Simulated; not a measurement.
**ZnCu2SnSe4: Cu → Sb**

Consider ZnCu2SnSe4 (space group I-4, No. 82; a = 5.764 Å, c = 11.526 Å).

It is then changed as follows: Sb takes the place of Cu on all its sites; the structure is relaxed again.

Computed with PBE, no spin-orbit coupling, earlier PAW set. Settings: 12×12×12 k-points, 0.05 eV Fermi–Dirac smearing, for the changed cell.

```csv
quantity,base,changed,shift
volume per atom,23.93 Å³,30.34 Å³,+6.41 Å³
c/a ratio,2.000,2.877,+0.877
space group,I-4 (No. 82),I-4 (No. 82),–
band gap,zero,zero,–
```

Final structure:

```
ZnSnSb2Se4
1.0
   -2.76283     2.76283     7.94937
    2.76283    -2.76283     7.94937
    2.76283     2.76283    -7.94937
Sb Zn Sn Se
2 1 1 4
Direct
  0.00000   0.00000   0.00000
  0.75000   0.25000   0.50000
  0.25000   0.75000   0.50000
  0.50000   0.50000   0.00000
  0.60107   0.63022   0.51171
  0.11852   0.08937   0.48829
  0.36978   0.88148   0.97085
  0.91063   0.39893   0.02915
```

Cost of the whole job for the changed cell (relaxation, final SCF and bands): very roughly 70 core-minutes.

The relaxation started from the parent's undistorted I-4 sites, where symmetry cancels the forces on Sb, so the unchanged space group doesn't show that Sb would stay centred. No phonon test of stability was made. As relaxed here, ZnSnSb2Se4 is a hypothetical phase, not in the database extracts checked. All final runs are without spin polarisation. ZnSnSb2Se4 changed shape markedly on relaxing and may have left the parent's structure type. Gaps under 0.05 eV, about the width of the smearing, are given as zero. Real ZnCu2SnSe4 (kesterite) is a semiconductor: its near-zero gap here is PBE's underestimate, so the table's unchanged gap doesn't show that the swap leaves the gap as it was.
